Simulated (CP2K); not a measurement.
Band structure of TiPbO3 (Pm-3m, 5 atoms in the cell).

```yaml
crystal:
  lattice:
    - [3.95714, 0.00000, 0.00000]
    - [0.00000, 3.95714, 0.00000]
    - [0.00000, 0.00000, 3.95714]
  atoms:
    - { symbol: Ti, position: [0.50000, 0.50000, 0.50000] }
    - { symbol: Pb, position: [0.00000, 0.00000, 0.00000] }
    - { symbol: O, position: [0.50000, 0.00000, 0.50000] }
    - { symbol: O, position: [0.00000, 0.50000, 0.50000] }
    - { symbol: O, position: [0.50000, 0.50000, 0.00000] }
```

Method: CP2K with PBE, GPW, DZVP-MOLOPT-PBE-GTH basis, GTH-PBE potentials (POTENTIAL_UZH).

Settings: CUTOFF = 600 Ry; REL_CUTOFF = 50 Ry; KPOINTS/SCHEME = MONKHORST-PACK 7 7 7; XC_FUNCTIONAL = PBE; Ti/BASIS_SET = DZVP-MOLOPT-PBE-GTH-q12; Ti/POTENTIAL = GTH-PBE-q12; Pb/BASIS_SET = DZVP-MOLOPT-PBE-GTH-q4; Pb/POTENTIAL = GTH-PBE-q4; O/BASIS_SET = DZVP-MOLOPT-PBE-GTH-q6; O/POTENTIAL = GTH-PBE-q6; METHOD = GPW; EPS_DEFAULT = 1e-10; EXTRAPOLATION = USE_GUESS; NGRIDS = 5.

The starting cell comes from a database of computed structures (which also holds hypothetical and non-ambient phases and stackings), without a prior relaxation at this level. Its lattice was rescaled by a random factor within 2.5 % of one. Spin-orbit coupling is off. Values carry the incompleteness of an atom-centred basis.

Q: Predict the gap along the standard path and the places of the band edges.

A: The gap along the path is 1.50 eV, from X to Γ; the smallest direct gap on it is 1.53 eV. Another conduction valley lies within 0.1 eV, so the order of the valleys is not sure.

Levels in eV from the top of the valence band on the SCF mesh, bands 14 to 18:
```csv
point,14,15,16,17,18
Γ,-1.33,-0.90,-0.90,-0.90,1.70
X,-1.65,-0.88,-0.88,0.20,1.73
M,-2.58,-1.99,-1.32,-0.21,3.39
R,-4.30,-0.23,-0.23,-0.23,3.72
```

Higher empty bands are left out: an atom-centred basis made for the valence describes them poorly.
